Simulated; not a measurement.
The slab is beta-cristobalite SiO2(111) with single silanols, 2x2 cell, lowest Si atoms H-capped and held; cell 10.3 x 10.3 Å at 60°; in-plane lattice constant set by hand; about 7 Å thick over its heavy atoms, 24 atoms held. Computed with PBE-D3(BJ) (plane waves to 420 eV, PAW). k mesh 1 x 1 x 1. Some slab states, those with an expected open shell, are spin-polarised and the others are not. Results hold for this slab, coverage and mesh. No zero-point or entropy terms are included. Relaxed states are local minima reached from one prepared geometry each.

One Cl a cell is brought to beta-cristobalite SiO2(111) with single silanols. Relaxed result near the molecule:

```
atom    x (Å)   y (Å)   z (Å)
------  -----  ------  ------
O(34)   6.613   0.712   7.447
H(49)   9.169   0.162   9.604
H(51)   7.228   3.355   9.595
O(54)   4.999  -0.201   9.269
H(55)   4.247   0.221   9.718
Cl(a0)  6.694   1.113  10.568
```

**Question.** What is the adsorption energy against the free Cl and the slab before, and how much of it is dispersion?

**Answer.** -0.58 eV (negative: bound); the D3 term gives -0.14 eV of it, the free Cl being spin-polarised. Its closest contact to the surface is Cl(a0) to H(51) at 2.50 Å.

The cristobalite slab is an idealised model of a hydroxylated silica surface, not a relaxed bulk phase.
